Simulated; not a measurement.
# AlRu with two functionals, strain tensor (xx, yy, zz, yz, xz, xy) = (+0.09, −1.06, +0.13, +1.61, −0.73, +0.42) %

Consider AlRu in the CsCl type structure (space group Pm-3m, No. 221; a = 3.005 Å; relaxed with 0.1 eV smearing). Axes: x, y, z lie along the cube axes.

(Cell as relaxed with PBE.)

Levels (PAW): PBE (420 eV, no spin-orbit coupling); r2SCAN (500 eV, spin-orbit coupling left out).

Each level relaxes its own structure.

```
base                        PBE      r2SCAN
-------------------  ----------  ----------
volume per atom        13.57 Å³    13.27 Å³
lattice parameter a  5.678 bohr  5.637 bohr
band gap                   zero        zero
```

Perturbation: strain tensor (xx, yy, zz, yz, xz, xy) = (+0.09, −1.06, +0.13, +1.61, −0.73, +0.42) %, atoms relaxed at fixed cell.

```tsv
quantity	PBE	r2SCAN
energy relative to the base (free energy F)	+8.7 meV/atom	?
stress (xx, yy, zz, yz, xz, xy; compression positive)	(1.4, 3.4, 1.3, -4.2, 2.0, -1.3) GPa	?
shortest interatomic distance	4.814 bohr	?
```

Problem. Given the PBE results, estimate those of r2SCAN.

Solution. 
- energy relative to the base (free energy F), r2SCAN: +9.3 meV/atom
- stress (xx, yy, zz, yz, xz, xy; compression positive), r2SCAN: (1.5, 3.7, 1.4, -4.6, 2.2, -1.4) GPa
- shortest interatomic distance, r2SCAN: 4.779 bohr

PBE's energy relative to the base lies 0.6 meV/atom below r2SCAN's; PBE's shortest interatomic distance lies 0.035 bohr above r2SCAN's (0.7 %). Neither level is exact; r2SCAN is the comparison here, not a measurement.

Whether these cells are dynamically stable was not tested. All final runs are without spin polarisation.
